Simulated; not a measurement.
MoTe2 (P-3m1, No. 164, 12 atoms in the cell; start mp-1030319; a measured phase of this formula has another space group), treated with PBEsol (PAW).

Numerical settings: plane-wave cutoff 520 eV, 12×12×1 k mesh (along the axes of the cell as run), Fermi–Dirac smearing 0.01 eV, no spin polarisation, scalar-relativistic PAW data made under PBE.

Cell (relaxed at this level):

MoTe2 has the trigonal space group P-3m1 (No. 164), Pearson symbol hP12. Lattice parameters: a = 3.4930 Å, b = 3.4930 Å, c = 37.4981 Å, α = 90.00°, β = 90.00°, γ = 120.00°. Te1 on 2d has 3 Mo at 2.707 Å (trigonal pyramidal). Te2 on 2d has 3 Mo at 2.707 Å (trigonal pyramidal). Te3 on 2d sees 3 Mo at 2.704 Å (trigonal pyramidal). Te4 on 2d sees 3 Mo at 2.707 Å (trigonal pyramidal). Mo1 on 2d is surrounded by 6 Te at 2.704–2.707 Å (trigonal prismatic). Mo2 on 2d is coordinated by 6 Te at 2.707 Å (trigonal prismatic). (Neighbours: up to the widest gap in distance over summed covalent radii, below 1.35, at either atom; cation-cation and far metal-metal contacts left out.)

Question: Give the computed band gap, smallest direct gap on the k points sampled and direct gap at Γ.

Answer: 
- band gap: 0.80 eV
- smallest direct gap on the k points sampled: 1.12 eV
- direct gap at Γ: 3.07 eV

Note: the cell has widely spaced layers and the level no dispersion term, so their spacing and the moduli can rest on weak binding.

Spin–orbit coupling is not included; with these elements it can move the gap by several tenths of an eV or more.

Static lattice: no zero-point or thermal effects.

It cost roughly 3 core-minutes of CPU time.

A start named mp-… is a Materials Project structure, which need not be a measured phase.
